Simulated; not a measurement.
(SiC)7/(GaN)7 zinc blende (110) superlattice on SiC +2.0% (GaN held in this type, which need not be the stable form), space group Pmm2.

The geometry comes from a PBE relaxation.

```yaml
crystal:
  lattice:
    - [3.15900, 0.00000, 0.00000]
    - [0.00000, 4.46738, 0.00000]
    - [0.00000, 0.00000, 22.10500]
  atoms:
    - { symbol: Si, position: [0.00000, 0.99022, 0.99882] }
    - { symbol: C, position: [0.50000, 0.22453, 0.00024] }
    - { symbol: Si, position: [0.50000, 0.48046, 0.06830] }
    - { symbol: C, position: [0.00000, 0.72798, 0.06717] }
    - { symbol: Si, position: [0.00000, 0.98101, 0.13750] }
    - { symbol: C, position: [0.50000, 0.22901, 0.13790] }
    - { symbol: Si, position: [0.50000, 0.48016, 0.20735] }
    - { symbol: C, position: [0.00000, 0.72849, 0.20735] }
    - { symbol: Si, position: [0.00000, 0.98101, 0.27720] }
    - { symbol: C, position: [0.50000, 0.22901, 0.27679] }
    - { symbol: Si, position: [0.50000, 0.48046, 0.34640] }
    - { symbol: C, position: [0.00000, 0.72798, 0.34753] }
    - { symbol: Si, position: [0.00000, 0.99022, 0.41587] }
    - { symbol: C, position: [0.50000, 0.22453, 0.41445] }
    - { symbol: Ga, position: [0.50000, 0.50350, 0.48548] }
    - { symbol: N, position: [0.00000, 0.77474, 0.48506] }
    - { symbol: Ga, position: [0.00000, 0.01922, 0.56004] }
    - { symbol: N, position: [0.50000, 0.27417, 0.56109] }
    - { symbol: Ga, position: [0.50000, 0.51964, 0.63400] }
    - { symbol: N, position: [0.00000, 0.77414, 0.63360] }
    - { symbol: Ga, position: [0.00000, 0.02000, 0.70735] }
    - { symbol: N, position: [0.50000, 0.27413, 0.70735] }
    - { symbol: Ga, position: [0.50000, 0.51964, 0.78070] }
    - { symbol: N, position: [0.00000, 0.77414, 0.78109] }
    - { symbol: Ga, position: [0.00000, 0.01922, 0.85466] }
    - { symbol: N, position: [0.50000, 0.27417, 0.85361] }
    - { symbol: Ga, position: [0.50000, 0.50350, 0.92921] }
    - { symbol: N, position: [0.00000, 0.77474, 0.92964] }
```

Calculation: HSE06 (plane waves to 420 eV, PAW). No spin–orbit coupling. Its k-point mesh 5×4×1, Fermi–Dirac width 0.01 eV. HSE06 ran on meshes of its own (5×4×1); its edges and gaps are taken over the mesh and over extra points off it, mostly where PBE has its edges.

**Question.** List the levels next to the gap at (0.500, 0.000, 0.000) of this cell's own (folded) zone, from the top of the valence band (the table ends after a fixed count of bands, which can cut a degenerate set).

**Answer.** 
```
band  E − E_v (eV)
----  ------------
v4          -2.414
v3          -1.661
v2          -1.482
v1          -0.908
c1           2.634
c2           2.755
c3           3.296
c4           3.619
```
